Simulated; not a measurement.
AlCr3B4: response to strain

Consider AlCr3B4 (space group Pmmm, No. 47; a = 2.903 Å, b = 2.918 Å, c = 8.039 Å; non-magnetic). Axes: x, y, z lie along a, b, c of the conventional cell.

Strains are applied to the cell and any free atomic positions relax; under biaxial strain the out-of-plane vector relaxes too; under stress the whole cell relaxes.

Computed with PBEsol (PAW, without spin-orbit coupling).

Notes on the quantities. energy relative to the base: free energy F.

```tsv
change	energy relative to the base	volume per atom
base	0 meV/atom	8.51 Å³
biaxial strain −1.13 %, plane normal [001], relaxed out of plane	–	8.37 Å³
uniaxial stress, 2 GPa compression along z	+0.2 meV/atom	8.49 Å³
uniaxial stress, 3 GPa tension along x	+0.5 meV/atom	8.55 Å³
uniaxial stress, 8 GPa tension along x	+4.1 meV/atom	8.61 Å³
```

Without a gap, meshes like the base's 14×14×5 leave anisotropic stresses uncertain by several tenths of a GPa, and small strain energies with them. Stability under load was not tested beyond the relaxation. Seeded moments were not kept for the base. All final runs are without spin polarisation. An odd electron count without spin: AlCr3B4.
